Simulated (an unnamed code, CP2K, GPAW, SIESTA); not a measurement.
# Code comparison for YBrO (P4/nmm, 6 atoms in the cell)

Band-structure calculation.

```
CELL_PARAMETERS angstrom
      3.81821     0.00000     0.00000
      0.00000     3.81821     0.00000
      0.00000     0.00000     8.59219
ATOMIC_POSITIONS crystal
  Y  0.00000 0.50000 0.13019
  Y  0.50000 0.00000 0.86981
  Br 0.00000 0.50000 0.67878
  Br 0.50000 0.00000 0.32122
  O  0.00000 0.00000 0.00000
  O  0.50000 0.50000 0.00000
```

Shared settings, as the unnamed code writes them: kpoints.mp_grid.grid = 7 7 3; scf.occupations.method = fermi_dirac; scf.occupations.width = 0.05 eV. Potentials and cutoffs stand in the table.

```json
[
 {"code": "SIESTA", "model": "GGA PBEsol, numerical atomic orbitals DZP, PseudoDojo PBEsol standard norm-conserving potentials (rewritten from UPF to PSML)", "gap along the path (eV)": "4.41", "smallest direct gap (eV)": "4.41", "cutoff": "grid 400 Ry"},
 {"code": "CP2K", "model": "PBEsol, GPW, DZVP-MOLOPT-SR-GTH basis, GTH-PBE potentials (GTH_POTENTIALS)", "gap along the path (eV)": "4.47", "smallest direct gap (eV)": "4.47", "cutoff": "grid 500 Ry"},
 {"code": "GPAW", "model": "PBEsol, GPAW PAW datasets PBEsol (made by gpaw-setup)", "gap along the path (eV)": "4.45", "smallest direct gap (eV)": "4.45", "cutoff": "900 eV"},
 {"code": "unnamed code", "model": "PBEsol, PAW files made with PBE", "gap along the path (eV)": "4.44", "smallest direct gap (eV)": "4.44", "cutoff": "default"}
]
```

The spread over the programs that give each value: gap along the path within 0.06 eV; smallest direct gap within 0.06 eV.

SIESTA and CP2K use small atom-centred bases, whose incompleteness enters pressures, forces and empty levels differently from a plane-wave cutoff.

The starting cell comes from a database of computed structures (which also holds hypothetical and non-ambient phases and stackings), without a prior relaxation at this level. Its lattice was rescaled by a random factor within 2.5 % of one.

Left out of this page: Quantum ESPRESSO and FLEUR (not drawn, or without a comparable value).

Keys are those of the unnamed code.
